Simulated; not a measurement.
Step 3 of a relaxation of a melt-quenched model of amorphous Si₃₀N₄₅Ta₃. It is a model cell: composition and starting density were chosen by hand, and all elements were melted together.

```xyz
78
Lattice="9.6053 0.0000 0.0000 0.0000 9.6053 0.0000 0.0000 0.0000 9.6053" Properties=species:S:1:pos:R:3 pbc="T T T"
Si     4.3036     1.4157     6.2963
Si     8.6441     5.9432     9.5744
Si     2.1350     1.2991     0.8590
Si     6.3575     1.0543     8.2626
Si     3.8353     2.9479     8.7069
Si     6.2623     6.1795     1.3306
Si     0.8557     7.2949     7.4408
Si     7.4692     8.8390     0.9109
Si     1.4592     9.3011     5.4351
Si     2.6712     9.5353     8.1205
Si     8.8783     4.8643     6.8894
Si     5.8824     6.7414     4.5945
Si     4.5915     2.2895     2.1713
Si     7.8635     3.4676     1.6064
Si     6.6612     3.3523     5.0423
Si     1.8769     7.4641     2.9584
Si     2.4069     4.9430     7.8523
Si     8.9642     1.4039     9.1204
Si     4.0471     6.8239     2.1232
Si     3.9779     9.1254     3.8774
Si     9.3034     3.8295     4.1360
Si     4.5337     4.3932     5.9058
Si     3.0389     6.8320     5.6038
Si     6.5003     1.1571     3.2005
Si     4.8798     8.2243     9.1869
Si     0.8903     3.8385     9.4556
Si     0.6402     8.4104     0.5904
Si     6.8651     3.7777     8.9889
Si     2.6654     4.5710     3.6297
Si     2.2914     2.1162     3.7533
N      9.3172     6.5262     6.3520
N      8.8294     2.6863     2.8796
N      7.6084     7.1054     0.8434
N      9.5432     0.1283     4.7825
N      7.1769     1.5579     4.7221
N      8.3519     3.7154     5.6241
N      2.0404     9.3270     0.1406
N      3.3371     5.2588     5.0168
N      3.3003     8.3252     2.5329
N      0.2892     7.1198     9.0684
N      5.0302     2.7917     5.5360
N      8.9340     5.4771     3.7505
N      4.4108     7.7665     4.9905
N      5.7100     0.4557     6.7169
N      2.5713     5.9161     2.5271
N      3.9260     4.2899     7.4594
N      3.4995     3.1632     3.1274
N      6.0038     5.1110     5.3100
N      6.2782     2.7537     2.5447
N      0.7097     4.3762     7.7516
N      3.9451     8.4914     7.9272
N      6.6175     4.5978     0.8981
N      2.9131     0.6993     4.9307
N      5.6409     2.6512     8.4758
N      0.4565     8.0873     2.3161
N      3.2103     1.5658     7.6281
N      7.1998     7.8839     4.9245
N      7.8280     2.4999     0.1475
N      9.3081     4.6168     0.8865
N      1.6825     7.6658     4.7125
N      8.9793     9.5962     0.5187
N      7.4545     9.5649     2.4667
N      7.7332     5.0837     8.1792
N      3.7430     1.9661     0.6866
N      6.1736     9.3232     9.4548
N      4.8670     0.7566     3.1250
N      2.3529     6.5096     7.1544
N      1.3123     8.9936     7.1007
N      8.0635     0.9271     7.6770
N      1.3839     3.5139     4.2867
N      0.8811     2.1059     9.5219
N      5.5708     6.4676     2.8930
N      4.8088     6.8377     0.5543
N      2.5821     4.2090     9.4266
N      1.6094     1.1626     2.5085
Ta     9.0481     7.1324     4.5107
Ta     7.4765     0.1217     5.9109
Ta     9.2813     0.7089     2.9260
```

The numbers are results of PBE, scalar-relativistic without spin-orbit coupling (plane waves to 420 eV, PAW), not measurements. Sampling: the zone centre alone; Fermi-Dirac width 0.02 eV; no spin polarisation.

Problem. Give the forces on the atoms.

Solution. 
```json
[
 {"atom": "Si1", "Fx": "-0.01", "Fy": "-0.06", "Fz": "0.00"},
 {"atom": "Si2", "Fx": "-0.19", "Fy": "-0.03", "Fz": "0.07"},
 {"atom": "Si3", "Fx": "-0.01", "Fy": "-0.01", "Fz": "-0.07"},
 {"atom": "Si4", "Fx": "0.08", "Fy": "0.07", "Fz": "0.12"},
 {"atom": "Si5", "Fx": "-0.21", "Fy": "0.05", "Fz": "0.02"},
 {"atom": "Si6", "Fx": "-0.05", "Fy": "-0.13", "Fz": "0.06"},
 {"atom": "Si7", "Fx": "0.05", "Fy": "0.03", "Fz": "0.17"},
 {"atom": "Si8", "Fx": "-0.10", "Fy": "0.05", "Fz": "-0.01"},
 {"atom": "Si9", "Fx": "-0.18", "Fy": "0.03", "Fz": "0.14"},
 {"atom": "Si10", "Fx": "0.02", "Fy": "-0.10", "Fz": "0.06"},
 {"atom": "Si11", "Fx": "0.08", "Fy": "-0.02", "Fz": "0.09"},
 {"atom": "Si12", "Fx": "-0.09", "Fy": "0.10", "Fz": "-0.03"},
 {"atom": "Si13", "Fx": "0.26", "Fy": "0.02", "Fz": "-0.07"},
 {"atom": "Si14", "Fx": "-0.12", "Fy": "-0.07", "Fz": "0.13"},
 {"atom": "Si15", "Fx": "0.06", "Fy": "0.01", "Fz": "0.38"},
 {"atom": "Si16", "Fx": "-0.07", "Fy": "0.03", "Fz": "-0.06"},
 {"atom": "Si17", "Fx": "-0.09", "Fy": "-0.04", "Fz": "0.02"},
 {"atom": "Si18", "Fx": "0.00", "Fy": "0.02", "Fz": "0.05"},
 {"atom": "Si19", "Fx": "0.08", "Fy": "-0.02", "Fz": "0.04"},
 {"atom": "Si20", "Fx": "0.01", "Fy": "0.18", "Fz": "0.05"},
 {"atom": "Si21", "Fx": "0.00", "Fy": "-0.10", "Fz": "-0.04"},
 {"atom": "Si22", "Fx": "-0.11", "Fy": "0.10", "Fz": "-0.07"},
 {"atom": "Si23", "Fx": "-0.08", "Fy": "-0.03", "Fz": "-0.07"},
 {"atom": "Si24", "Fx": "-0.09", "Fy": "0.31", "Fz": "-0.08"},
 {"atom": "Si25", "Fx": "0.06", "Fy": "-0.03", "Fz": "0.02"},
 {"atom": "Si26", "Fx": "-0.01", "Fy": "-0.01", "Fz": "0.08"},
 {"atom": "Si27", "Fx": "-0.05", "Fy": "0.01", "Fz": "-0.07"},
 {"atom": "Si28", "Fx": "-0.14", "Fy": "-0.01", "Fz": "0.00"},
 {"atom": "Si29", "Fx": "-0.02", "Fy": "-0.02", "Fz": "-0.13"},
 {"atom": "Si30", "Fx": "-0.03", "Fy": "-0.08", "Fz": "0.00"},
 {"atom": "N31", "Fx": "-0.02", "Fy": "-0.11", "Fz": "0.15"},
 {"atom": "N32", "Fx": "-0.04", "Fy": "0.14", "Fz": "0.04"},
 {"atom": "N33", "Fx": "0.06", "Fy": "0.04", "Fz": "0.03"},
 {"atom": "N34", "Fx": "0.12", "Fy": "0.01", "Fz": "-0.03"},
 {"atom": "N35", "Fx": "-0.11", "Fy": "0.23", "Fz": "-0.14"},
 {"atom": "N36", "Fx": "-0.09", "Fy": "0.02", "Fz": "-0.06"},
 {"atom": "N37", "Fx": "0.00", "Fy": "0.02", "Fz": "-0.06"},
 {"atom": "N38", "Fx": "0.05", "Fy": "0.02", "Fz": "0.10"},
 {"atom": "N39", "Fx": "-0.05", "Fy": "-0.04", "Fz": "-0.04"},
 {"atom": "N40", "Fx": "0.06", "Fy": "0.04", "Fz": "-0.05"},
 {"atom": "N41", "Fx": "0.12", "Fy": "0.08", "Fz": "-0.06"},
 {"atom": "N42", "Fx": "0.02", "Fy": "0.20", "Fz": "-0.02"},
 {"atom": "N43", "Fx": "0.10", "Fy": "-0.03", "Fz": "0.07"},
 {"atom": "N44", "Fx": "-0.14", "Fy": "0.02", "Fz": "-0.06"},
 {"atom": "N45", "Fx": "-0.01", "Fy": "0.00", "Fz": "0.08"},
 {"atom": "N46", "Fx": "-0.03", "Fy": "-0.09", "Fz": "-0.03"},
 {"atom": "N47", "Fx": "-0.01", "Fy": "0.04", "Fz": "0.15"},
 {"atom": "N48", "Fx": "0.11", "Fy": "-0.21", "Fz": "0.01"},
 {"atom": "N49", "Fx": "-0.06", "Fy": "-0.28", "Fz": "-0.38"},
 {"atom": "N50", "Fx": "0.08", "Fy": "0.06", "Fz": "-0.06"},
 {"atom": "N51", "Fx": "-0.10", "Fy": "0.05", "Fz": "-0.04"},
 {"atom": "N52", "Fx": "0.10", "Fy": "0.18", "Fz": "-0.02"},
 {"atom": "N53", "Fx": "0.06", "Fy": "-0.02", "Fz": "-0.03"},
 {"atom": "N54", "Fx": "0.07", "Fy": "0.06", "Fz": "0.03"},
 {"atom": "N55", "Fx": "-0.02", "Fy": "-0.04", "Fz": "0.04"},
 {"atom": "N56", "Fx": "0.05", "Fy": "0.11", "Fz": "-0.01"},
 {"atom": "N57", "Fx": "0.01", "Fy": "-0.05", "Fz": "0.04"},
 {"atom": "N58", "Fx": "0.04", "Fy": "-0.06", "Fz": "-0.15"},
 {"atom": "N59", "Fx": "0.05", "Fy": "-0.03", "Fz": "-0.10"},
 {"atom": "N60", "Fx": "0.10", "Fy": "-0.05", "Fz": "0.06"},
 {"atom": "N61", "Fx": "0.04", "Fy": "-0.04", "Fz": "-0.12"},
 {"atom": "N62", "Fx": "0.02", "Fy": "-0.03", "Fz": "0.05"},
 {"atom": "N63", "Fx": "0.01", "Fy": "-0.04", "Fz": "-0.02"},
 {"atom": "N64", "Fx": "0.00", "Fy": "-0.04", "Fz": "0.06"},
 {"atom": "N65", "Fx": "0.00", "Fy": "-0.02", "Fz": "0.03"},
 {"atom": "N66", "Fx": "0.05", "Fy": "-0.15", "Fz": "0.19"},
 {"atom": "N67", "Fx": "0.08", "Fy": "0.07", "Fz": "-0.04"},
 {"atom": "N68", "Fx": "0.01", "Fy": "-0.01", "Fz": "-0.11"},
 {"atom": "N69", "Fx": "0.06", "Fy": "-0.02", "Fz": "0.02"},
 {"atom": "N70", "Fx": "-0.10", "Fy": "0.05", "Fz": "-0.01"},
 {"atom": "N71", "Fx": "0.08", "Fy": "0.03", "Fz": "0.04"},
 {"atom": "N72", "Fx": "-0.01", "Fy": "0.05", "Fz": "-0.04"},
 {"atom": "N73", "Fx": "0.01", "Fy": "0.01", "Fz": "-0.03"},
 {"atom": "N74", "Fx": "0.12", "Fy": "-0.07", "Fz": "-0.01"},
 {"atom": "N75", "Fx": "0.09", "Fy": "0.05", "Fz": "-0.07"},
 {"atom": "Ta76", "Fx": "-0.02", "Fy": "-0.14", "Fz": "-0.31"},
 {"atom": "Ta77", "Fx": "0.01", "Fy": "-0.15", "Fz": "0.08"},
 {"atom": "Ta78", "Fx": "-0.02", "Fy": "-0.09", "Fz": "0.02"}
]
```
(forces in eV/Å)
